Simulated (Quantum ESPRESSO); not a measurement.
Quantum ESPRESSO run on Br (P1, 4 atoms in the cell): self-consistent single point.

Level of theory: PBE, PseudoDojo standard norm-conserving (PBE) pseudopotentials (plane waves; Quantum ESPRESSO).

The change in words: atoms moved at random. Reference geometry:
```
Br
1.0
    2.25590    -3.35868     0.00000
    2.25590     3.35868     0.00000
    0.00000     0.00000     8.78191
Br
4
Direct
  0.86100   0.86100   0.88900
  0.63900   0.63900   0.38900
  0.36100   0.36100   0.61100
  0.13900   0.13900   0.11100
```

Reference input (self-consistent single point, DFT, PBE, plane waves, PseudoDojo standard norm-conserving (PBE) pseudopotentials): ecutwfc = 50 Ry; occupations = smearing; smearing = fd; degauss = 0.00147 Ry; potentials = {Br: Br.upf}; K_POINTS = automatic 5 5 2 0 0 0; conv_thr = 1e-08 Ry. This run's input differs from it in these lines:

```diff
@@ -28,6 +28,6 @@
 ATOMIC_POSITIONS bohr
-Br    7.340956126    0.000000000   14.753318184
-Br    5.448166045    0.000000000    6.455613918
-Br    3.077915402    0.000000000   10.139794612
-Br    1.185125321    0.000000000    1.842090347
+Br    7.381480591    0.075668737   14.779406166
+Br    5.356041734   -0.019929528    6.405313235
+Br    3.172235178   -0.071257583   10.204433728
+Br    1.142405390    0.015505681    1.801663932
 K_POINTS automatic
```

Output, abridged:

```
     Self-consistent Calculation

     iteration #  1     ecut=    50.00 Ry     beta= 0.70

---- Real-time Memory Report at c_bands before calling an iterative solver
            99 MiB given to the printing process from OS
            65 MiB allocation reported by mallinfo(arena+hblkhd)
------------------

     Threshold (ethr) on eigenvalues was too large:
     Diagonalizing with lowered threshold

---- Real-time Memory Report at c_bands before calling an iterative solver
           108 MiB given to the printing process from OS
            69 MiB allocation reported by mallinfo(arena+hblkhd)
------------------

   [... lines left out ...]

---- Real-time Memory Report at c_bands before calling an iterative solver
           123 MiB given to the printing process from OS
            89 MiB allocation reported by mallinfo(arena+hblkhd)
------------------

     total energy              =    -125.84800395 Ry
     estimated scf accuracy    <       0.00000002 Ry

     iteration #  9     ecut=    50.00 Ry     beta= 0.70

---- Real-time Memory Report at c_bands before calling an iterative solver
           125 MiB given to the printing process from OS
            90 MiB allocation reported by mallinfo(arena+hblkhd)
------------------
     End of self-consistent calculation

     the Fermi energy is     2.5447 ev

!    total energy              =    -125.84800395 Ry
     estimated scf accuracy    <          1.3E-09 Ry
     smearing contrib. (-TS)   =       0.00000000 Ry
     internal energy E=F+TS    =    -125.84800395 Ry

     convergence has been achieved in   9 iterations

     Forces acting on atoms (cartesian axes, Ry/au):

     atom    1 type  1   force =    -0.02291610   -0.00067166   -0.04390502
     atom    2 type  1   force =     0.01016153   -0.00019880   -0.01557682
     atom    3 type  1   force =    -0.01015540    0.00094460    0.01520316
     atom    4 type  1   force =     0.02290997   -0.00007413    0.04427869

     Total force =     0.074965     Total SCF correction =     0.000068

          total   stress  (Ry/bohr**3)                   (kbar)     P=       20.10
   0.00009653  -0.00000086   0.00006740           14.20       -0.13        9.92
  -0.00000086   0.00009379  -0.00000267           -0.13       13.80       -0.39
   0.00006740  -0.00000267   0.00021957            9.92       -0.39       32.30

   JOB DONE.
```

The run converged in 9 iterations. Against the reference run the free energy rises by 10.5 meV/atom, the pressure goes from 1.23 to 2.01 GPa, the largest force goes from 0.534 to 1.282 eV/Å and the gap on the mesh moves little (1.698 to 1.702 eV).

The starting cell has typed, rounded lattice constants, without a prior relaxation at this level. Its lattice was rescaled by a random factor within 2.5 % of one. For this run, on top of that: atoms moved at random. Forces in this geometry exceed 1 eV/Å.
